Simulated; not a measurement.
Results of PBEsol-D3(BJ) (plane waves, PAW) for cubic perovskite RbCaF3 (cubic form, which distorts at low temperature).

Settings: plane-wave cutoff 520 eV, 8×8×8 k mesh, Fermi–Dirac smearing 0.01 eV, scalar-relativistic PAW data made under PBE.

Pressure at four volumes; x = ln(V/17.002 Å³). One pressure is withheld.

```
V (Å³/atom)        x  P (GPa)
-----------  -------  -------
15.981       -0.0619        ?
16.321       -0.0409     2.54
17.002        0.0000     0.00
18.022        0.0583    -2.87
```

Question: Pass a parabola P(x) through the three rows shown, estimate the bulk modulus and its pressure derivative near zero pressure, and predict the withheld pressure.

Answer: Slopes between the rows: (0.00 − (2.54))/(0.0000 − (-0.0409)) = -62.10 and (-2.87 − (0.00))/(0.0583 − (0.0000)) = -49.23 GPa. Their difference over the span 0.0992 is c = 12.87/0.0992 = 129.7 GPa, so P(x) = 2.54 + (-62.10)(x − (-0.0409)) + 129.7 (x − (-0.0409))(x − (0.0000)). At the middle row B = −dP/dx = −[-62.10 + 129.7 × 0.0409] = 56.8 GPa, and B′ = dB/dP = 2c/B = 4.6. At x = -0.0619 the parabola gives 4.01 GPa; the run gives 4.05 GPa. The Birch–Murnaghan fit to the energies at all volumes has B0 = 56.6 GPa and B′ = 4.7.

Note: the relaxation could not lower the start's symmetry, so the cell can be a saddle point above a distorted one.
